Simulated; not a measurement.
**NaF: response to strain**

Base system: NaF in the rock salt structure (space group Fm-3m, No. 225).

```xyz
2
Lattice="0.0000 2.3506 2.3506 2.3506 0.0000 2.3506 2.3506 2.3506 0.0000" Properties=species:S:1:pos:R:3 pbc="T T T"
Na     0.0000     0.0000     0.0000
F      2.3506     2.3506     2.3506
```

Cartesian axes are those of the cell as printed.

Strains are applied to the cell and any free atomic positions relax.

Level of theory: PBE, no SOC.

```json
[
 {"uniaxial strain ε_zz (%)": "0", "band gap (eV)": "6.09"},
 {"uniaxial strain ε_zz (%)": "0.5", "band gap (eV)": "6.06"},
 {"uniaxial strain ε_zz (%)": "1", "band gap (eV)": "6.04"},
 {"uniaxial strain ε_zz (%)": "1.5", "band gap (eV)": "?"},
 {"uniaxial strain ε_zz (%)": "2", "band gap (eV)": "5.98"},
 {"uniaxial strain ε_zz (%)": "2.5", "band gap (eV)": "5.96"},
 {"uniaxial strain ε_zz (%)": "3", "band gap (eV)": "5.93"}
]
```

Problem. Fit E_g = E₀ + Dε (ε in %) to the rows shown and predict the withheld row.

Solution. Least squares on the printed values gives E₀ = 6.09 eV, D = -52.9 meV per % of strain (largest residual 0.00 eV); this predicts 6.01 eV, and the run gives 6.01 eV, in agreement.

Gaps are Kohn–Sham eigenvalue differences; semilocal functionals usually give less than the measured gap. Whether these cells are dynamically stable was not tested.
